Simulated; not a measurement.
A periodic model of liquid or glassy (it is in mid-quench) Sn₁₂Te₁₂O₃₆: The frame is taken from the quench, at a set temperature of 1232 K (mean kinetic temperature of the ramp that ends there 1297 K), run with the CHGNet potential and a short-range wall. O atoms were pushed apart under 1.9 Å during the dynamics, to hinder bonds among them. The volume is set by the preparation, not predicted. It is a model cell: composition and starting density were chosen by hand, and all elements were melted together. Levels lie close to the Fermi energy in this frame, and no moments were tried. The stretch lasted under a few ps.

```
SnO3Te
1.0
   10.21620     0.00000     0.00000
    0.00000    10.21620     0.00000
    0.00000     0.00000    10.21620
Sn Te O
12 12 36
Cartesian
  3.39963   4.15340   1.44885
  5.32600   3.92371   4.45718
  6.75254   5.15737   9.82617
 10.16364   5.93134   1.88749
  8.23457   1.91143   9.01776
  4.28490   0.84500   0.36035
  2.92694   1.28050   4.30848
  1.28302   5.06533   5.04235
  7.83220   4.33846   6.85254
  3.92930   8.33981   2.12061
  6.19069   9.42225   5.75913
  2.39412   9.67655   6.98604
  9.96722   9.07349   4.16521
  0.09822   2.70247   1.74927
  5.19224   1.61918   7.41542
  8.52193   9.33051   9.49144
  1.31835   2.81911   8.85908
  6.84954   6.84610   3.07705
  4.60239   6.48115   6.78788
  9.57595   1.43625   5.78522
  9.65664   7.17190   8.04342
  0.89668   8.64328   0.90715
  6.96638   2.98248   1.99914
  2.61518   6.49342   9.26161
  9.69825   0.58568   3.54210
  1.73874   6.88436   1.58382
  0.39563   6.61632   9.53332
  4.25999   5.02549   5.59029
  5.69771   1.41502   9.24246
  9.40783   7.94920   1.78281
  3.22624   9.43172   5.07474
  4.24818   9.95748   7.55681
  2.00064   3.46394   7.27963
  2.13285   7.73016   7.76491
  1.55310   9.25292   2.62070
  8.59382   5.43230   8.46764
  0.98487   2.26651   5.05365
  5.50656   5.57018   3.21848
  3.26084   8.38908   0.12582
  6.55875   3.29030   7.95436
  7.27700   3.87882   4.82909
 10.00089   5.42748   3.70448
  8.01632   3.31492   0.24447
  0.66407   4.20094   0.51686
  6.21189   1.41510   1.39868
  8.06490   9.15766   5.06314
  2.97615   2.70604  10.04470
  3.94303   3.20435   3.15687
 10.13485   1.44500   0.51021
  8.00526   5.48331   1.76763
 10.14573   6.09225   6.54442
  6.44775   6.04765   6.27354
  5.90069   7.89744   1.83061
  8.67981   2.74019   2.85449
  1.34103   0.84385   8.38804
  9.52945   2.94177   7.10414
  0.14633   9.88583   6.33802
  6.91462   0.54596   7.37116
  5.21270   1.35713   5.27710
  4.99390   5.94535   8.72715
```

All values below come from PBE, scalar-relativistic without spin-orbit coupling (plane waves to 420 eV, PAW). Sampling: the zone centre alone; Fermi-Dirac width 0.1 eV; no spin polarisation. One k-point is coarse where levels lie close to the Fermi energy, as here: forces can move by some tenths of an eV/Å on a denser mesh.

What static pressure (without the ions' kinetic part) does the frame have on this sampling and cutoff?

38.7 kbar

List the forces that the calculation returns.


```tsv
atom	Fx	Fy	Fz
Sn1	0.10	0.99	-1.02
Sn2	1.33	-1.39	-0.24
Sn3	0.16	0.24	0.37
Sn4	-1.47	-0.08	-2.01
Sn5	-0.67	-1.49	-0.65
Sn6	0.41	0.13	0.17
Sn7	0.42	-0.99	-0.61
Sn8	-0.18	-0.14	1.53
Sn9	0.14	1.47	-2.55
Sn10	-1.47	0.34	1.06
Sn11	-0.48	0.13	0.04
Sn12	-1.42	-0.06	0.14
Te13	-1.29	-0.85	0.28
Te14	1.88	0.49	2.93
Te15	-0.20	-0.37	-0.81
Te16	-0.91	0.11	0.85
Te17	0.55	-1.91	-2.11
Te18	2.08	-0.48	-0.67
Te19	1.97	-0.13	0.59
Te20	0.39	1.08	-1.48
Te21	-1.35	0.63	-2.77
Te22	-0.01	1.13	0.56
Te23	-0.63	1.33	0.04
Te24	1.23	0.64	-0.22
O25	0.19	-0.42	0.25
O26	-0.39	-0.41	0.01
O27	1.82	-0.55	2.10
O28	-2.51	-0.10	1.08
O29	-0.45	-0.25	1.95
O30	0.69	-0.36	0.44
O31	-1.48	0.63	1.05
O32	1.15	0.90	0.92
O33	1.01	0.70	0.35
O34	-0.14	0.69	-0.10
O35	-0.49	0.67	-0.21
O36	-1.39	-0.07	0.45
O37	-0.74	-0.41	0.52
O38	-0.69	0.10	-0.65
O39	-0.19	-1.11	-1.17
O40	0.77	0.54	0.18
O41	0.76	-0.17	1.42
O42	0.09	-0.42	1.29
O43	-0.43	0.35	1.14
O44	-1.14	1.33	2.05
O45	-0.01	-1.01	0.69
O46	1.81	-0.33	-1.19
O47	0.61	-0.41	0.66
O48	-0.05	-0.30	0.19
O49	-0.49	-1.75	-1.24
O50	-0.41	1.36	0.33
O51	0.67	-1.47	-1.80
O52	0.53	0.20	0.86
O53	1.65	-0.68	-0.40
O54	-0.18	-0.16	-0.59
O55	1.04	0.25	-0.41
O56	-1.07	0.29	0.24
O57	0.92	-0.07	-0.80
O58	-1.04	0.43	-1.87
O59	-0.13	0.56	-0.31
O60	-0.87	0.62	-0.88
```
(forces in eV/Å)
